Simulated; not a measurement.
Start from KNbO$_{3}$ (space group P4mm, No. 99; a = 3.992 Å, c = 4.229 Å). Axes: x, y, z lie along a, b, c of the conventional cell.

The values are results of PBE, without spin-orbit coupling, earlier PAW set, not measurements.

For the base:

The band gap is 1.60 eV and the shortest interatomic distance is 1.832 Å.

The change: uniaxial stress, 2 GPa compression along z, with the cell and atoms free to relax against it.

**Question.** What happens to the band gap?

**Answer.** The band gap falls by 0.03 eV, from 1.60 eV to 1.57 eV.

**Question.** What happens to the mean lateral Poisson ratio?

**Answer.** The mean lateral Poisson ratio is 0.17.

**Question.** What happens to the shortest interatomic distance?

**Answer.** The shortest interatomic distance goes up by 0.021 Å (1.832 Å → 1.853 Å).

Load acts through the strain it causes; cell and atoms are relaxed under it. Beyond what the load breaks, stability against distortions was not tested. This is not the structure that KNbO3 has at room temperature and ambient pressure.
